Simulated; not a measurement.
How far PBE and PBEsol part for CuI, tensor shear ε_xz = +3.33 %

Base system: CuI in the zinc blende structure (space group F-43m, No. 216; a = 6.078 Å). Axes: x, y, z lie along the cube axes.

(Cell as relaxed with PBE.)

Levels (PAW, earlier PAW set): PBE (420 eV, no spin-orbit coupling); PBEsol (420 eV, no spin-orbit coupling).

Each level relaxes its own structure.

| base | PBE | PBEsol |
|---|---|---|
| volume per atom | 28.06 Å³ | 26.19 Å³ |
| lattice parameter a | 6.078 Å | 5.939 Å |
| band gap | 1.10 eV | 1.17 eV |

Perturbation: a pure shear with ε_xz = ε_zx = 0.0333; the atoms relax in the strained cell.

```csv
quantity,PBE,PBEsol
"stress (xx, yy, zz, yz, xz, xy; compression positive)","(0.02, 0.02, 0.02, 0.00, -1.47, 0.00) GPa",?
"valley order (the lowest conduction-band minima on the path, energy above the VBM, named in the base's zone)",Γ 1.03 eV; L along [1-1-1] 1.89 eV; L along [1-11] 2.30 eV; X along [010] 2.32 eV,?
```

Question: Predict the PBEsol column.

Answer: 
- stress (xx, yy, zz, yz, xz, xy; compression positive), PBEsol: (-0.01, -0.01, -0.01, 0.00, -1.62, 0.00) GPa
- valley order (the lowest conduction-band minima on the path, energy above the VBM, named in the base's zone), PBEsol: Γ 1.08 eV; L along [1-1-1] 1.84 eV; X along [010] 2.09 eV; L along [1-11] 2.29 eV

They order the valleys differently. Neither level is exact; PBEsol is the comparison here, not a measurement.

With I present, leaving out spin-orbit coupling can change the band edges. Whether these cells are dynamically stable was not tested. The final runs are not spin-polarised.
